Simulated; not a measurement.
We look at the formation energy of the neutral O_N + V_Al in AlN (wurtzite, P6₃mc). Reaction: 96 AlN (wurtzite) + 1/2 O2 (gas) → cell A + Al (fcc) + 1/2 N2 (gas).

Cell A: a supercell of 192 sites of AlN (wurtzite, P6₃mc) with one empty Al site amid 3 N and 1 O; O on a N site (3 Al at 1.83–1.85 Å); the closest two of these centres are 2.2 Å apart; spin state with PBE: parallel moments, net moment 2.0 μB a cell, k-point mesh 2×2×1.
```xyz
191
Lattice="12.5208 0.0000 0.0000 -6.2604 10.8434 0.0000 0.0000 0.0000 15.0541" Properties=species:S:1:pos:R:3 pbc="T T T"
Al     1.5614     0.8999     2.5048
Al    -0.0025     1.8087     5.0069
N      1.5614     0.8975     4.4248
N     -0.0024     1.8035     1.9126
Al     1.5582     0.8777     7.5135
Al     0.0040     1.8091    10.0325
N      1.5748     0.9071     9.4151
N      0.0187     1.8012     6.9263
Al     1.5611     0.9016    12.5496
Al    -0.0036     1.8063    15.0523
N      1.5618     0.9019    14.4623
N      0.0012     1.8052    11.9472
Al    -0.0016     3.6132     2.5007
Al    -1.5621     4.5119     5.0148
N     -0.0017     3.6082     4.4100
N     -1.5680     4.5165     1.9108
Al    -0.0034     3.5990     7.5443
Al    -1.5711     4.5183    10.0375
N     -0.0101     3.6124     9.4490
N     -1.5752     4.5090     6.9316
Al    -0.0053     3.6149    12.5433
Al    -1.5683     4.5177    15.0508
N     -0.0038     3.6123    14.4593
N     -1.5705     4.5188    11.9518
Al    -1.5664     6.3222     2.5075
Al    -3.1329     7.2190     5.0166
N     -1.5647     6.3202     4.4236
N     -3.1329     7.2257     1.9143
Al    -1.5607     6.3186     7.5232
Al    -3.1329     7.2262    10.0315
N     -1.5665     6.3244     9.4410
N     -3.1329     7.2162     6.9318
Al    -1.5689     6.3265    12.5433
Al    -3.1329     7.2279    15.0524
N     -1.5687     6.3251    14.4578
N     -3.1329     7.2308    11.9476
Al    -3.1329     9.0312     2.5081
Al    -4.7008     9.9280     5.0138
N     -3.1329     9.0293     4.4237
N     -4.6977     9.9360     1.9155
Al    -3.1329     9.0203     7.5196
Al    -4.6944     9.9405    10.0283
N     -3.1329     9.0338     9.4364
N     -4.7029     9.9206     6.9296
Al    -3.1329     9.0377    12.5405
Al    -4.6975     9.9381    15.0544
N     -3.1329     9.0360    14.4571
N     -4.6974     9.9433    11.9440
Al     4.6937     0.8999     2.5048
Al     3.1276     1.7895     5.0041
N      4.6937     0.8975     4.4247
N      3.1275     1.8036     1.9142
Al     4.6970     0.8775     7.5137
Al     3.1275     1.8014    10.0365
N      4.6802     0.9071     9.4152
O      3.1276     1.5421     6.8355
Al     4.6939     0.9016    12.5496
Al     3.1275     1.8108    15.0483
N      4.6932     0.9019    14.4623
N      3.1275     1.7958    11.9583
Al     3.1275     3.6088     2.5125
Al     1.5706     4.5139     5.0176
N      3.1276     3.5911     4.4431
N      1.5669     4.5136     1.9101
Al     1.5458     4.5374    10.0241
N      3.1275     3.6274     9.6597
N      1.3986     4.6211     6.8831
Al     3.1275     3.6209    12.5134
Al     1.5662     4.5156    15.0449
N      3.1275     3.6130    14.4434
N      1.5486     4.5292    11.9581
Al     1.5647     6.3235     2.4994
Al     0.0047     7.2201     5.0171
N      1.5690     6.3245     4.4087
N     -0.0034     7.2263     1.9104
Al     1.5736     6.3478     7.5423
Al    -0.0069     7.2363    10.0372
N      1.5608     6.3449     9.4504
N     -0.0054     7.2398     6.9324
Al     1.5595     6.3321    12.5452
Al    -0.0039     7.2287    15.0507
N      1.5616     6.3267    14.4599
N     -0.0065     7.2344    11.9518
Al    -0.0010     9.0316     2.5058
Al    -1.5649     9.9279     5.0138
N      0.0001     9.0304     4.4199
N     -1.5681     9.9359     1.9155
Al     0.0017     9.0352     7.5268
Al    -1.5714     9.9404    10.0283
N     -0.0038     9.0430     9.4423
N     -1.5628     9.9205     6.9296
Al    -0.0041     9.0395    12.5424
Al    -1.5683     9.9381    15.0544
N     -0.0038     9.0373    14.4580
N     -1.5685     9.9433    11.9440
Al     7.8233     0.9018     2.5064
Al     6.2577     1.8086     5.0068
N      7.8225     0.9018     4.4228
N      6.2575     1.8034     1.9125
Al     7.8180     0.9023     7.5221
Al     6.2510     1.8090    10.0326
N      7.8180     0.9070     9.4380
N      6.2363     1.8011     6.9262
Al     7.8221     0.9046    12.5423
Al     6.2586     1.8062    15.0523
N      7.8228     0.9038    14.4573
N      6.2539     1.8052    11.9472
Al     6.2567     3.6131     2.5005
Al     4.6847     4.5139     5.0166
N      6.2569     3.6082     4.4099
N      4.6882     4.5135     1.9101
Al     6.2591     3.5985     7.5446
Al     4.7092     4.5374    10.0242
N      6.2652     3.6123     9.4491
N      4.8577     4.6217     6.8825
Al     6.2603     3.6149    12.5434
Al     4.6888     4.5156    15.0450
N      6.2589     3.6123    14.4593
N      4.7064     4.5291    11.9580
Al     4.6904     6.3236     2.4993
Al     3.1275     7.2270     5.0137
N      4.6861     6.3246     4.4086
N      3.1275     7.2301     1.9064
Al     4.6813     6.3484     7.5425
Al     3.1275     7.2371    10.0442
N      4.6941     6.3448     9.4503
N      3.1275     7.2457     6.9316
Al     4.6954     6.3320    12.5452
Al     3.1275     7.2308    15.0482
N      4.6934     6.3267    14.4600
N      3.1275     7.2344    11.9570
Al     3.1275     9.0344     2.5055
Al     1.5626     9.9370     5.0137
N      3.1276     9.0366     4.4207
N      1.5621     9.9387     1.9126
Al     3.1275     9.0459     7.5256
Al     1.5618     9.9437    10.0350
N      3.1275     9.0440     9.4423
N      1.5614     9.9435     6.9303
Al     3.1275     9.0408    12.5448
Al     1.5619     9.9402    15.0517
N      3.1275     9.0392    14.4584
N      1.5617     9.9422    11.9497
Al    10.9526     0.9018     2.5064
Al     9.3880     1.8065     5.0134
N     10.9534     0.9018     4.4228
N      9.3880     1.8053     1.9129
Al    10.9580     0.9024     7.5221
Al     9.3879     1.8067    10.0334
N     10.9579     0.9070     9.4380
N      9.3880     1.8026     6.9315
Al    10.9538     0.9046    12.5422
Al     9.3879     1.8067    15.0516
N     10.9531     0.9038    14.4573
N      9.3879     1.8067    11.9485
Al     9.3880     3.6133     2.5063
Al     7.8173     4.5118     5.0147
N      9.3880     3.6122     4.4209
N      7.8231     4.5165     1.9107
Al     9.3880     3.6059     7.5304
Al     7.8262     4.5182    10.0375
N      9.3879     3.6126     9.4437
N      7.8302     4.5090     6.9316
Al     9.3879     3.6141    12.5439
Al     7.8234     4.5177    15.0508
N      9.3879     3.6130    14.4583
N      7.8255     4.5188    11.9518
Al     7.8215     6.3222     2.5075
Al     6.2504     7.2202     5.0170
N      7.8198     6.3202     4.4236
N      6.2585     7.2264     1.9104
Al     7.8158     6.3186     7.5232
Al     6.2619     7.2363    10.0373
N      7.8214     6.3243     9.4410
N      6.2604     7.2397     6.9323
Al     7.8239     6.3265    12.5433
Al     6.2589     7.2287    15.0507
N      7.8238     6.3251    14.4578
N      6.2615     7.2344    11.9518
Al     6.2561     9.0317     2.5058
Al     4.6924     9.9371     5.0137
N      6.2550     9.0304     4.4198
N      4.6929     9.9388     1.9126
Al     6.2535     9.0353     7.5268
Al     4.6932     9.9438    10.0350
N      6.2589     9.0430     9.4423
N      4.6937     9.9435     6.9303
Al     6.2591     9.0395    12.5424
Al     4.6931     9.9402    15.0517
N      6.2588     9.0373    14.4580
N      4.6933     9.9422    11.9498
```

Reference: Al (fcc, Fm-3m), 1 atom in the cell, k-point mesh 26×26×26 on the run's own vectors. Conventional cell: a = b = c = 4.042 Å, α = β = γ = 90.00°.

Reference: AlN (wurtzite, P6₃mc), 192 atoms in the cell, the relaxed perfect crystal repeated, atoms not moved again, k-point mesh 2×2×1 on the run's own vectors.

Reference: an isolated N2 molecule (singlet) in a box of 11 × 11 × 13 Å.

Reference: an isolated O2 molecule (triplet) in a box of 11 × 11 × 13 Å.

Plane-wave PAW calculations with the program, its default PAW set, cutoff 420 eV, 500 eV for r2SCAN. The structures are at rest with PBE, within the held lattices; other levels are single points on them. HSE06 runs on coarser k-point meshes, mended by the PBE difference between the two meshes. Some cells are metallic or hold partly filled levels, where a hybrid on a coarse mesh is less sure. Neutral cells; Fermi-Dirac smearing of at most 0.10 eV in the solids, energies taken to zero width. The lattices are those relaxed with PBE, so at other levels the solids can be strained, which adds to the spread. Larger cells are relaxed from a start prepared with the learned potential CHGNet, on a coarser mesh till forces fall under 0.03 eV/Å, which some starts already meet. A dispersion term (D3(BJ), or D4 for r2SCAN) was computed beside these levels and is taken off wherever the name lacks it. The PAW files were made for PBE and serve at the other functionals too. Space groups of crystals are read within 0.01 Å. Nuclei at rest; no vibrational terms. The structures are the rest points that the relaxations reached, not proven lowest. Spin states are those reached from the starting moments, not proven ground states. No correction for cell size. Mesh and cell size may move defect energies by 0.1 eV or more. The value holds for the reservoirs listed; other chemical potentials shift it.

What is the computed value (r2SCAN)?

4.57 eV, for 96 AlN (wurtzite) + 1/2 O2 (gas) → cell A + Al (fcc) + 1/2 N2 (gas).

List the value at the remaining levels and say how far they part.


```csv
Functional,value (eV),less r2SCAN
HSE06,4.83,0.26
```

The levels shown span 0.26 eV, from r2SCAN (4.57) to HSE06 (4.83).
